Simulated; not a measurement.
The reference is Zr in the hcp (Mg type) structure (space group P6_3/mmc, No. 194; a = 3.231 Å, c = 5.179 Å; relaxed with 0.1 eV smearing). Axes: x lies along a and z along c of the hexagonal cell.

Method: Kohn–Sham DFT with the PBE functional, run with PAW and 420 eV plane waves, no spin-orbit coupling, earlier PAW set.

Base values:

- Shortest interatomic distance = 3.191 Å

Perturbation: uniaxial stress, 5 GPa tension along x, with the cell and atoms free to relax against it.

Estimate the effect on the strain response, energy relative to the base and shortest interatomic distance.

The strain response (xx, yy, zz) amounts to (+59.32, −23.49, −17.41) %; the energy goes up by 78 meV/atom; the shortest interatomic distance drops by 0.165 Å, from 3.191 Å to 3.026 Å.

Beyond what the load breaks, stability against distortions was not tested. The final runs are not spin-polarised. Under uniaxial stress, 5 GPa tension along x atoms moved by over 0.3 Å (layers or molecules slid or turned), so the response is not a plain elastic one. Under uniaxial stress, 5 GPa tension along x the cell changed shape so far that it is another structure.
